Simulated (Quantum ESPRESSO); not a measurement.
**Refining one setting for Ta2O5 (Cm, 21 atoms in the cell)**

```yaml
crystal:
  lattice:
    - [6.33028, -3.49935, 0.00000]
    - [6.33028, 3.49935, 0.00000]
    - [-3.78318, 0.00000, 6.08101]
  atoms:
    - { symbol: Ta, position: [0.77813, 0.25031, 0.98482] }
    - { symbol: Ta, position: [0.25031, 0.77813, 0.98482] }
    - { symbol: Ta, position: [0.78820, 0.78820, 0.02517] }
    - { symbol: Ta, position: [0.74062, 0.74062, 0.47234] }
    - { symbol: Ta, position: [0.30816, 0.30816, 0.57178] }
    - { symbol: Ta, position: [0.24398, 0.24398, 0.97849] }
    - { symbol: O, position: [0.96202, 0.96202, 0.07957] }
    - { symbol: O, position: [0.83239, 0.83239, 0.32145] }
    - { symbol: O, position: [0.63172, 0.09360, 0.64986] }
    - { symbol: O, position: [0.09360, 0.63172, 0.64986] }
    - { symbol: O, position: [0.87169, 0.45513, 0.96481] }
    - { symbol: O, position: [0.45513, 0.87169, 0.96481] }
    - { symbol: O, position: [0.56513, 0.16371, 0.03054] }
    - { symbol: O, position: [0.16371, 0.56513, 0.03054] }
    - { symbol: O, position: [0.71427, 0.71427, 0.70632] }
    - { symbol: O, position: [0.81872, 0.42846, 0.28853] }
    - { symbol: O, position: [0.42846, 0.81872, 0.28853] }
    - { symbol: O, position: [0.47217, 0.47217, 0.86342] }
    - { symbol: O, position: [0.27915, 0.27915, 0.28508] }
    - { symbol: O, position: [0.19313, 0.19313, 0.65844] }
    - { symbol: O, position: [0.05941, 0.05941, 0.88015] }
```

Level of theory: PBEsol, GBRV 1.5 ultrasoft (PBESOL) pseudopotentials (plane waves; Quantum ESPRESSO).

The starting cell comes from a database of computed structures (which also holds hypothetical and non-ambient phases and stackings), without a prior relaxation at this level. Spin-orbit coupling is off.

Held fixed: occupations = fixed; potentials = {Ta: ta_pbesol_v1.uspp.F.UPF, O: o_pbesol_v1.2.uspp.F.UPF}; K_POINTS = automatic 3 3 3 0 0 0; nbnd = 92; conv_thr = 1e-10 Ry; mixing_beta = 0.4. Moved along with it: ecutrho.

ΔF is the free energy per atom less that of the last row (46 Ry).

```json
[
 {"ecutwfc": "16 Ry", "ΔF (meV/atom)": "7392.7", "pressure (GPa)": "-271.10", "largest force (eV/Å)": "1.637", "gap on the mesh (eV)": "3.033", "plane waves": "1977", "iterations": "15"},
 {"ecutwfc": "20 Ry", "ΔF (meV/atom)": "2445.4", "pressure (GPa)": "-119.90", "largest force (eV/Å)": "0.670", "gap on the mesh (eV)": "3.152", "plane waves": "2760", "iterations": "16"},
 {"ecutwfc": "24 Ry", "ΔF (meV/atom)": "753.6", "pressure (GPa)": "-46.21", "largest force (eV/Å)": "0.130", "gap on the mesh (eV)": "3.148", "plane waves": "3621", "iterations": "16"},
 {"ecutwfc": "28 Ry", "ΔF (meV/atom)": "223.6", "pressure (GPa)": "-16.07", "largest force (eV/Å)": "0.158", "gap on the mesh (eV)": "3.162", "plane waves": "4565", "iterations": "16"},
 {"ecutwfc": "32 Ry", "ΔF (meV/atom)": "73.2", "pressure (GPa)": "-5.83", "largest force (eV/Å)": "0.163", "gap on the mesh (eV)": "3.163", "plane waves": "5569", "iterations": "17"},
 {"ecutwfc": "36 Ry", "ΔF (meV/atom)": "27.0", "pressure (GPa)": "-2.58", "largest force (eV/Å)": "0.171", "gap on the mesh (eV)": "3.163", "plane waves": "6669", "iterations": "16"},
 {"ecutwfc": "40 Ry", "ΔF (meV/atom)": "10.7", "pressure (GPa)": "-1.65", "largest force (eV/Å)": "0.170", "gap on the mesh (eV)": "3.162", "plane waves": "7774", "iterations": "18"},
 {"ecutwfc": "46 Ry", "ΔF (meV/atom)": "0.00", "pressure (GPa)": "-1.34", "largest force (eV/Å)": "0.166", "gap on the mesh (eV)": "3.162", "plane waves": "9607", "iterations": "16"}
]
```

Gap on the mesh within 0.05 eV of the last row: from ecutwfc = 20 Ry on; the one before it is off by 0.13 eV. The value it settles on is 3.16 eV at this level of theory and with the other settings as held.

Gaps are taken between levels on the mesh.
